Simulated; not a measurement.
Band offset of GaP/Ga0.5In0.5P (001) on GaP by the potential line-up, from a (001) superlattice of 6 double layers of GaP and 6 of Ga0.5In0.5P (both in the zinc blende type), in-plane lattice that of GaP; the cell holds Ga36P48In12 (the alloy is one fixed pattern in a 16-atom cell, repeated, and so ordered). Offsets are the edge of Ga0.5In0.5P less that of GaP.

Values marked by level come from PBE (plane waves to 420 eV, PAW); HSE06 (plane waves to 420 eV, PAW). Geometries and values that name no level are of the first. Spin–orbit coupling is left out; PBE gaps are too small against experiment. Its k-point mesh 3×3×1, Fermi–Dirac width 0.01 eV. HSE06 ran on meshes of its own (5×5×4, 2×2×3); its edges and gaps are taken over the mesh and over extra points off it, mostly where PBE has its edges.

```csv
quantity (eV),GaP,Ga0.5In0.5P
valence edge over the bulk's mean potential (HSE06),2.932,3.481
conduction edge over the same (HSE06),5.257,5.229
```

In the superlattice the mean electrostatic potential energy in Ga0.5In0.5P lies -0.310 eV against that in GaP (PBE).

Question: Work out the offsets and the type of alignment.

Answer: Valence: 3.481 − (2.932) + (-0.310) = +0.239 eV. Conduction: 5.229 − (5.257) + (-0.310) = -0.338 eV. The junction is type I (straddling).
